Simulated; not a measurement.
Base system: CdSe in the zinc blende structure (space group F-43m, No. 216; a = 6.1964 Å). Axes: x, y, z lie along the cube axes.

The change: uniaxial strain ε_zz = +0.50 %, all other strain components held at zero, atoms relaxed at fixed cell.

The values are results of an electronic-structure code, PBE, PAW, cutoff 420 eV, no spin-orbit coupling, not measurements.

**Question.** Give the band edges at the high-symmetry points of the new zone, measured from its valence-band maximum.

**Answer.** 
```tsv
point	valence edge (eV)	conduction edge (eV)
Γ	0.00	0.48
X	-1.66	3.24
P	-1.96	4.75
N	-0.66	2.31
M	-1.64	3.26
S	-1.34	3.72
S₀	-1.34	3.72
R	-1.96	4.77
G	-1.96	4.77
```

The gap is 0.48 eV, direct at Γ.

Whether these cells are dynamically stable was not tested. Labels are those of the standard path for the cell's own space group.
